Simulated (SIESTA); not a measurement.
**A short convergence ladder for TaBe2 (Fd-3m, 6 atoms in the cell)**

```
TaBe2
1.0
    0.00000     3.24610     3.24610
    3.24610     0.00000     3.24610
    3.24610     3.24610     0.00000
Ta Be
2 4
Direct
  0.75000   0.75000   0.75000
  0.50000   0.50000   0.50000
  0.12500   0.62500   0.12500
  0.12500   0.12500   0.12500
  0.62500   0.12500   0.12500
  0.12500   0.12500   0.62500
```

Base method: LDA PW92, numerical atomic orbitals DZP, PseudoDojo LDA standard norm-conserving potentials (rewritten from UPF to PSML) (SIESTA).

Base settings: XC.functional = LDA; XC.authors = PW92; potentials = PseudoDojo LDA standard; PAO.BasisSize = DZP; PAO.EnergyShift = 0.005 Ry; MeshCutoff = 350 Ry; kgrid.MonkhorstPack = 4 4 4; OccupationFunction = FD; ElectronicTemperature = 0.1 eV; PAO.Polarization.NonPerturbative = true.

Core times come from one kind of shared machine, to one figure; runs under 30 s give none.

**The force threshold of a relaxation**

On TaBe2 (R3m, 6 atoms in the cell): one atom moved by 0.15 angstrom.

In this ladder: MD.TypeOfRun = CG; MD.Steps = 40.

The mesh stays at the base's, so the ladder's end is converged at best in this setting alone. The last row's many extra steps and its small drop in energy, at forces that hardly change, are probably drift over the real-space grid (the egg-box effect) rather than further relaxation; times relative to that row depend on this too.

Only quantities that move along the ladder and can be compared are tabulated. The largest force left is the length of an atom's force vector, while SIESTA tests each Cartesian component against MD.MaxForceTol, so a finished relaxation can show a value above its threshold.

| MD.MaxForceTol | free energy less the last step's (meV/atom) | largest force left (eV/Å) | relaxation steps | core time / last (rough) |
|---|---|---|---|---|
| 0.2 eV/Ang | 1.23 | 0.3318 | 2 | 0.07 |
| 0.1 eV/Ang | 0.55 | 0.1649 | 4 | 0.1 |
| 0.05 eV/Ang | 0.08 | 0.0571 | 6 | 0.2 |
| 0.03 eV/Ang | 0.05 | 0.0109 | 8 | 0.3 |
| 0.02 eV/Ang | 0.05 | 0.0109 | 8 | 0.3 |
| 0.01 eV/Ang | 0.05 | 0.0109 | 8 | 0.3 |
| 0.005 eV/Ang | 0.05 | 0.0022 | 10 | 0.3 |
| 0.002 eV/Ang | 0.05 | 0.0022 | 10 | 0.3 |
| 0.001 eV/Ang | 0.00 | 0.0017 | 35 | 1 |

Coarsest MD.MaxForceTol that holds the largest force left within 0.005 eV/Å of the last step, with all finer ones: 0.005 eV/Ang, at about 0.3 of the last step's time; the step before is off by 0.0093 eV/Å.

Coarsest MD.MaxForceTol that holds the free energy within 0.2 meV/atom of the last step, with all finer ones: 0.05 eV/Ang, at about 0.2 of the last step's time; the step before is off by 0.55 meV/atom.

On the base run: the starting cell comes from a database of computed structures (which also holds hypothetical and non-ambient phases and stackings), without a prior relaxation at this level. Its lattice was rescaled by up to half a per cent. Spin polarisation is off. Values carry the incompleteness of an atom-centred basis. In the base run, with a pressure of about -10 GPa the cell is away from its equilibrium volume at this level. Without a gap this mesh is coarse (it stands for a supercell whose shortest vector is 18 Å).
